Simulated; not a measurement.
**SnO2, pressure series**

Base system: SnO2 in the rutile structure (space group P4_2/mnm, No. 136; a = 4.7224 Å, c = 3.1903 Å).

Cell and atoms are relaxed at each pressure.

Computed with LDA, scalar-relativistic without spin-orbit coupling.

Notes on the quantities. enthalpy: H = E + PV relative to the base's energy.

```csv
change,enthalpy,volume per atom,electron mass
base,–,11.86 Å³,"0.18 mₑ along c, 0.20 mₑ across (at Γ)"
pressure −2 GPa,-0.15 eV/atom,11.98 Å³,"0.18 mₑ along c, 0.20 mₑ across (at Γ)"
pressure −1 GPa,-0.07 eV/atom,11.92 Å³,"0.18 mₑ along c, 0.20 mₑ across (at Γ)"
pressure 0.9 GPa,+0.07 eV/atom,11.81 Å³,"0.18 mₑ along c, 0.21 mₑ across (at Γ)"
pressure 2.1 GPa,+0.15 eV/atom,11.74 Å³,"0.19 mₑ along c, 0.21 mₑ across (at Γ)"
pressure 4.5 GPa,+0.33 eV/atom,11.61 Å³,"0.19 mₑ along c, 0.22 mₑ across (at Γ)"
pressure 9 GPa,+0.65 eV/atom,11.39 Å³,"0.20 mₑ along c, 0.23 mₑ across (at Γ)"
pressure 15 GPa,+1.07 eV/atom,11.14 Å³,"0.21 mₑ along c, 0.24 mₑ across (at Γ)"
pressure 22.5 GPa,+1.59 eV/atom,10.86 Å³,"0.22 mₑ along c, 0.26 mₑ across (at Γ)"
pressure 30 GPa,+2.09 eV/atom,10.61 Å³,"0.23 mₑ along c, 0.27 mₑ across (at Γ)"
```

The levels and masses belong to the bands next to the band gap. Load acts through the strain it causes; cell and atoms are relaxed under it. Effective masses come from finite differences of ±0.01 Å⁻¹. Stability against distortions was not tested. No other phases were tried under pressure.
